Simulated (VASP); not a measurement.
## AlN: energy against strain

AlN (zinc blende, F-43m, 10.266 Å³/atom and stress up to 0.11 GPa in the relaxed cell, cube axes along x, y and z) under an equal strain ε along x and y, with z held. LDA in VASP (plane waves, PAW), 600 eV, 12×12×12 Γ-centred mesh, Gaussian smearing 0.05 eV; ions are relaxed, or left where forces stay under 0.02 eV/Å, within the symmetry of each cell.

Here s stands for strain and y for E less E0.

```csv
strain (%),E less E0 (meV/atom)
-3.00,?
-1.50,7.07
-1.00,3.14
-0.50,0.80
0.00,0.00
0.50,0.70
1.00,2.85
1.50,6.41
```

The 7 complete rows are fitted with a parabola, y against s. Least squares gives y = 0.000 - 0.1900·s + 2.9952·s². Residuals (row less fit): 0.046, -0.045, -0.044, 0.000, 0.046, 0.045, -0.044; standard error 0.055 (degrees of freedom: 4). Twice the quadratic coefficient over the volume, 2 × 2.9952 meV × 10⁴ × 0.1602 / 10.266 Å³, is the elastic constants 2(C11 + C12) = 935 ± 8 GPa (± standard error of the fit, which holds the terms cut off).

Problem. What does the fit predict for y at s = -3.00, and how far is the calculated value from it?

Solution. y = 0.000 - 0.1900 × (-3.0) + 2.9952 × (-3.0)² = 27.527 meV/atom. The calculation gives 28.88 meV/atom, 1.353 meV/atom above the prediction (4.7 % of the range of y in the table). The row lies outside the fitted rows, so this is an extrapolation. From the scatter of the fitted rows alone, a prediction at this place has a standard error of 0.211 meV/atom, so the miss is 6.4 times that.

A polynomial of degree 3 through the 12 other runs of the series gives 28.86 there, so most of the miss is curvature that the fit leaves out. AlN is here a metastable form; wurtzite is the usual one. Rows are the converged runs of the series near zero and its far end; series whose fitted rows scatter by over a few per cent of the range, as at a crossing or softening among them, aren't shown in this form, nor equations of state whose B0' disagrees with the runs' pressures. Most that stay on the fit to the last digits aren't either.
